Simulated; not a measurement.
We look at the energy of one form of SrTiO3 over another. The value is E(A) − E(B), in meV per atom.

A: SrTiO3 (I4/mcm), 10 atoms in the cell; this is a cell whose start was taken from, or built on, an entry of a structure database, and that this text hasn't matched to a measured one; spin state with PBE: run without spin, k-point mesh 10×10×10 on the run's own vectors.
```
CELL_PARAMETERS angstrom
      5.55558     0.00000     0.00000
      0.00000     5.55558     0.00000
     -2.77779    -2.77779     3.94649
ATOMIC_POSITIONS crystal
  Sr 0.25000 0.75000 0.50000
  Sr 0.75000 0.25000 0.50000
  O  0.25000 0.25000 0.50000
  O  0.75000 0.75000 0.50000
  Ti 0.00000 0.00000 0.00000
  Ti 0.50000 0.50000 0.00000
  O  0.22829 0.72829 0.00000
  O  0.27171 0.22829 0.00000
  O  0.77171 0.27171 0.00000
  O  0.72829 0.77171 0.00000
```

B: SrTiO3 (cubic perovskite, Pm-3m), 5 atoms in the cell; spin state with PBE: run without spin, k-point mesh 10×10×10 on the run's own vectors.
```
SrTiO3
1.0
    3.93654     0.00000     0.00000
    0.00000     3.93654     0.00000
    0.00000     0.00000     3.93654
Sr Ti O
1 1 3
Direct
  0.00000   0.00000   0.00000
  0.50000   0.50000   0.50000
  0.50000   0.00000   0.50000
  0.00000   0.50000   0.50000
  0.50000   0.50000   0.00000
```

Computed with an electronic-structure code (plane waves, PAW), its PAW set soft_1, cutoff 420 eV. The structures are at rest with PBE; other levels are single points on them. HSE06 runs on coarser k-point meshes, mended by the PBE difference between the two meshes. Neutral cells; Fermi-Dirac smearing of at most 0.05 eV in the solids, energies taken to zero width. The lattices are those relaxed with PBE, so at other levels the solids can be strained, which adds to the spread. A dispersion term (D3(BJ), or D4 for r2SCAN) was computed beside these levels and is taken off wherever the name lacks it. Static lattices, no vibrational contributions. No structure search was made; lower ones may exist.

Task: Predict the value from PBE.

Result: -1 meV/atom for A less B, too close to call.

Task: List the value at the remaining levels and say how far they part.

Result: 
```csv
Functional,value (meV/atom),less PBE
HSE06,1,2
```

The levels shown span only 2 meV/atom, too little to tell them apart.

The program is an electronic-structure code.
